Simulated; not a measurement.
Start of a relaxation of Ga(N,As) alloy cell Ga8AsN7 (wurtzite start), prepared with a machine-learned potential:

```xyz
32
Lattice="6.6511 0.0021 -0.0041 -3.3238 5.7611 0.0041 -0.0067 0.0039 10.8397" Properties=species:S:1:pos:R:3 pbc="T T T"
Ga     0.1776     2.0683     0.1982
Ga     0.0203     1.9239     5.2908
Ga    -1.6414     4.7898     0.1073
Ga    -1.6699     4.8062     5.3989
Ga     3.1111     2.0459     0.1801
Ga     3.3460     1.9103     5.0450
Ga     1.6249     4.5752     0.1982
Ga     1.6713     4.7837     5.2908
Ga     1.6442     0.9303     2.7127
Ga     1.4094     0.8412     8.2949
Ga    -0.0285     3.8586     2.7860
Ga     0.0139     3.8341     8.0664
Ga     5.0005     0.9551     2.6443
Ga     5.2726     0.7980     7.8228
Ga     3.3438     3.8741     2.7127
Ga     3.3036     4.1220     8.2949
N      0.0284     1.9624     2.1609
N      0.0716     1.9816     7.2713
N     -1.6523     4.7961     2.0871
N     -1.6493     4.7943     7.4470
N      3.2803     1.9482     2.1564
As     3.2777     1.9497     7.4168
N      1.6421     4.7574     2.1609
N      1.6471     4.7104     7.2713
N      1.6421     0.9204     4.6439
N      1.6091     0.9387    10.3556
N     -0.0189     3.8530     4.7307
N     -0.0161     3.8514    10.1786
N      5.0333     0.9361     4.5985
As     4.9728     0.9711    10.1595
N      3.3514     3.8809     4.6439
N      3.3190     3.9003    10.3556
```

All values below come from PBE (plane waves to 420 eV, PAW). No spin–orbit coupling. Its k-point mesh 4×4×2, Fermi–Dirac width 0.01 eV.

Held fixed: nothing of the cell; free forces relaxed under 0.03 eV/Å.

**Question.** What does it relax into, and how much energy is released?

**Answer.** The energy falls by 0.535 eV, and the end has space group Cm, which the start had and the run cannot lower.

```xyz
32
Lattice="6.6425 0.0093 -0.0082 -3.3132 5.7572 0.0082 -0.0134 0.0077 10.8479" Properties=species:S:1:pos:R:3 pbc="T T T"
Ga     0.1318     2.0407     0.1638
Ga     0.0374     1.9224     5.3606
Ga    -1.6435     4.7932     0.0707
Ga    -1.6710     4.8091     5.4594
Ga     3.1374     2.0330     0.1036
Ga     3.3171     1.9292     5.0336
Ga     1.6278     4.6320     0.1638
Ga     1.6831     4.7729     5.3606
Ga     1.6359     0.9305     2.7026
Ga     1.4928     0.8839     8.2886
Ga    -0.0150     3.8530     2.8010
Ga     0.0046     3.8417     8.1342
Ga     5.0048     0.9548     2.6493
Ga     5.1820     0.8525     7.8208
Ga     3.3414     3.8845     2.7026
Ga     3.3102     4.0318     8.2886
N      0.0276     1.9661     2.1319
N      0.0647     1.9444     7.3684
N     -1.6380     4.7900     2.0575
N     -1.6793     4.8138     7.5306
N      3.2878     1.9461     2.1105
As     3.2678     1.9577     7.3350
N      1.6404     4.7595     2.1319
N      1.6778     4.7382     7.3684
N      1.6295     0.9144     4.6602
N      1.5963     0.9625    10.2909
N     -0.0143     3.8526     4.7921
N     -0.0075     3.8486    10.1965
N      5.0258     0.9427     4.6464
As     4.9664     0.9770    10.1302
N      3.3522     3.8981     4.6602
N      3.2939     3.9028    10.2909
```
